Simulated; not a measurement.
Consider Pt in the fcc (Cu type) structure (space group Fm-3m, No. 225; a = 3.8954 Å; relaxed with 0.1 eV smearing). Axes: x, y, z lie along the cube axes.

Calculations: LDA, PAW, 420 eV (no spin-orbit coupling).

Strains are applied to the cell and any free atomic positions relax.

One change was made to it. Results:

The shortest interatomic distance falls by 0.031 Å to 2.723 Å; the energy goes up by 2.2 meV/atom.

Q: Which of these changes matches the shifts?
A) tensor shear ε_xy = +2.00 %
B) tensor shear ε_xy = +0.57 %
C) tensor shear ε_xy = +1.14 %

A: C, tensor shear ε_xy = +1.14 %. For comparison, the energy relative to the base in the other runs: tensor shear ε_xy = +0.57 % gives +0.5 meV/atom; tensor shear ε_xy = +2.00 % gives +6.8 meV/atom.

Whether these cells are dynamically stable was not tested. All final runs are without spin polarisation.
